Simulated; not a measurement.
Worked example: self-consistent single point of CdIn₃ (P6_3/mmc, 8 atoms in the cell) in the unnamed code.

Method: PBEsol with spin-orbit coupling, PAW files made with PBE (plane waves; the unnamed code).

```
CdIn3
1.0
    6.53558     0.00000     0.00000
   -3.26779     5.65998     0.00000
    0.00000     0.00000     5.54681
Cd In
2 6
Direct
  0.66667   0.33333   0.25000
  0.33333   0.66667   0.75000
  0.33395   0.16698   0.75000
  0.66605   0.83303   0.25000
  0.16698   0.33395   0.25000
  0.83303   0.66605   0.75000
  0.83303   0.16698   0.75000
  0.16698   0.83303   0.25000
```

Reference input (self-consistent single point, DFT, PBEsol, plane waves, PAW files made with PBE): kpoints.mp_grid.grid = 3 3 4; hamiltonian.xc = pbesol; hamiltonian.pseudopotentials = {kind: paw} (the program's default PAW files); scf.occupations.method = fermi_dirac; scf.occupations.width = 0.136 eV. This run's input differs from it in these lines:

Unnamed-code input:
```diff
@@ -19,3 +19,6 @@
   xc: pbesol
-  pseudopotentials: { paw: { folder: ./paw }, kind: paw }
+  pseudopotentials: { paw: { folder: ./paw }, kind: paw_fr }
+magnetization:
+  noncollinear: true
+  spin_orbit: true
 scf:
```

Output (repeated stretches shortened):

```
SCF iter   1: F=—  HF=-49537.717355 eV  |F-HF|=—  |Δ(HF+E_count)|=         —  Δρ=1.78e-2  dr2=9.69e-1  dr2_m=0.00e0 (ungated)  ethr=3.10e-3  |M|=0.00e0 ∫|m|=0.00e0 μB  |m|>n=0.0e0 m-floor=0.0e0 τ_xc=0.0e0  β_m=0.30  ⟨swp⟩=6.9  Hψ=2916  notcnv=0  defer=26
all-band conjugate gradients solve this SCF's bands
preconditioner: auto → Kerker (q_TF=auto, 2.488 Å⁻¹)
spin=Noncollinear: Kerker preconditioning applied to the charge; magnetization (m_x, m_y, m_z) channels mix plain (no charge-response kernel on spin).
   [... lines left out ...]
SCF iter   8: F=—  HF=-49537.370813 eV  |F-HF|=—  |Δ(HF+E_count)|=   5.46e-7  Δρ=6.34e-6  dr2=1.55e-7  dr2_m=0.00e0 (ungated)  ethr=2.97e-9  |M|=0.00e0 ∫|m|=0.00e0 μB  |m|>n=0.0e0 m-floor=0.0e0 τ_xc=0.0e0  β_m=0.98  ⟨swp⟩=2.0  Hψ=819  notcnv=0  defer=42
SCF iter   9: F=-49537.370813 eV  HF=-49537.370813 eV  |F-HF|=1.46e-11  |Δ(HF+E_count)|=   1.87e-8  Δρ=1.38e-6  dr2=5.17e-9  dr2_m=0.00e0 (ungated)  ethr=8.47e-11  |M|=0.00e0 ∫|m|=0.00e0 μB  |m|>n=0.0e0 m-floor=0.0e0 τ_xc=0.0e0  ⟨swp⟩=9.3  Hψ=2419  notcnv=0
SCF 1 converged in 9 iterations: F = -49537.370813 eV  dr2 = 5.17e-9
Magnetization: |M| = 0.0000 μB,  M = (+0.0000, +0.0000, +0.0000) μB
Absolute magnetization: 0.0000 μB (∫|m|)
  site 0: m = (+0.0000, +0.0000, +0.0000) μB, |m| = 0.0000 μB  (R = 1.35 Å)
  site 1: m = (+0.0000, +0.0000, +0.0000) μB, |m| = 0.0000 μB  (R = 1.35 Å)
  site 2: m = (+0.0000, +0.0000, +0.0000) μB, |m| = 0.0000 μB  (R = 1.35 Å)
  site 3: m = (+0.0000, +0.0000, +0.0000) μB, |m| = 0.0000 μB  (R = 1.35 Å)
  site 4: m = (+0.0000, +0.0000, +0.0000) μB, |m| = 0.0000 μB  (R = 1.35 Å)
  site 5: m = (+0.0000, +0.0000, +0.0000) μB, |m| = 0.0000 μB  (R = 1.35 Å)
  site 6: m = (+0.0000, +0.0000, +0.0000) μB, |m| = 0.0000 μB  (R = 1.35 Å)
  site 7: m = (+0.0000, +0.0000, +0.0000) μB, |m| = 0.0000 μB  (R = 1.35 Å)
Free energy (F): -49537.370813 eV
   [... lines left out ...]
Fermi energy:    10.604324 eV
   [... lines left out ...]
  atom   8  In     0.03931957    -0.02270117     0.00000000
--- Stress (GPa, compression-positive) ---
       -1.107217       0.000000       0.000000
       -0.000000      -1.107217       0.000000
        0.000000       0.000000      -2.837832
  P = ⅓ Tr σ = -1.6841 GPa (-16.841 kbar)
  The stress holds the Pulay correction. Without it, at fixed plane waves, as pw.x and ABINIT print it: P = -1.7322 GPa
```

The run converged in 9 iterations. Against the reference run the pressure hardly changes (-1.59 to -1.68 GPa) and the largest force stays at 0.045 eV/Å.

The starting cell comes from a database of computed structures (which also holds hypothetical and non-ambient phases and stackings), without a prior relaxation at this level. The unnamed code's pressure includes its estimate of the finite-basis (Pulay) stress.
